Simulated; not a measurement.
Consider KF in the rock salt structure (space group Fm-3m, No. 225; a = 5.421 Å). Axes: x, y, z lie along the cube axes.

Computed with PBE (plane waves to 420 eV, PAW, no SOC).

Perturbation: compressive biaxial strain of 1.25 % in the plane normal to [111], as in epitaxy on a mismatched substrate; the out-of-plane cell vector and the atoms relax.

### Question
What happens to the out-of-plane strain?

### Answer
The out-of-plane strain amounts to +1.04 %.

Stability against distortions was not tested.

The program is a code for electronic structure.
